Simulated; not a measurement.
Cost and result by functional for the adsorption energy of N on the 1x1 (110) surface of 3C silicon carbide (cut with top plane C + Si), one in a 2x2 cell, started at the site 'bridge C-Si (span 3.9 Å)', in the program (plane waves, PAW). Single points on the PBE structure, on one kind of machine; costs are rough ratios of the slab run's core time (references not counted) to the cheapest single point. r2SCAN's cost holds its higher cutoff (500 against 420 eV). Differences are taken against r2SCAN for comparison alone: no measured value is at hand, so the table doesn't rank accuracy.

Model: 49-atom slab, 7.7 Å thick at the start under the adsorbate (thin: gaps and levels are the slab's own), 3x3x1 mesh, Fermi-Dirac 0.01 eV, dipole correction, 24 atoms held, the rest relaxed; no symmetry held; spin-polarised, ending with about 1.0 μB a cell; orders that need a larger cell were not tried, no spin-orbit, no U, no dispersion correction. At the end it is bonded to C + 2 Si. In PBE this state lies 0.08 eV over the lowest of the starts that converged ('top C'). These notes are the PBE run's. r2SCAN: The program's check for a lower electronic state was not made. Adsorption energies are against ½ N2(g). A negative adsorption energy means that the adsorbate is more stable on the surface than in its reference.

| functional | relative cost | adsorption energy (eV) | less r2SCAN (eV) |
|---|---|---|---|
| RPBE | 1 | 0.96 | 0.10 |
| r2SCAN | 2 | 0.86 | 0.00 |
| PBE (the relaxed run's value) | – | 0.80 | -0.06 |

The values span 0.16 eV, while the single points' costs differ by a factor of roughly 2. Differences are of unrounded values.

The program is a first-principles code.
